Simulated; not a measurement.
System: 1T (CdI2-type) FeI2. Method: LDA (PAW).

Settings: plane-wave cutoff 520 eV, 18×18×8 k mesh (along the axes of the cell as run), Fermi–Dirac smearing 0.05 eV, spin-polarised with parallel moments, scalar-relativistic PAW data made under PBE.

Cell (measured lattice):

```
FeI2
1.0
    4.03000     0.00000     0.00000
   -2.01500     3.49008     0.00000
    0.00000     0.00000     6.75000
Fe I
1 2
Direct
  0.00000   0.00000   0.00000
  0.33333   0.66667   0.23051
  0.66667   0.33333   0.76949
```
Starting moments (μB, in the order of the record's atoms Fe I I): 4.0 0.0 0.0.

**Question.** What does this level give for the magnetic moment (largest site, within a sphere)?

**Answer.** 
- magnetic moment (largest site, within a sphere): 3.38 μB

Note: the magnetic order was assumed, not searched for or taken from measurement; cell and atoms aren't relaxed at this level (largest force 0.15 eV/Å, pressure -3.0 GPa); functionals without U or exact exchange can leave correlated insulators metallic, so the missing gap need not be real.

Moments are spin moments.

Spin–orbit coupling is not included.

The computed numbers hold no vibrational or temperature effects.

Computing time: roughly 60 core-seconds.
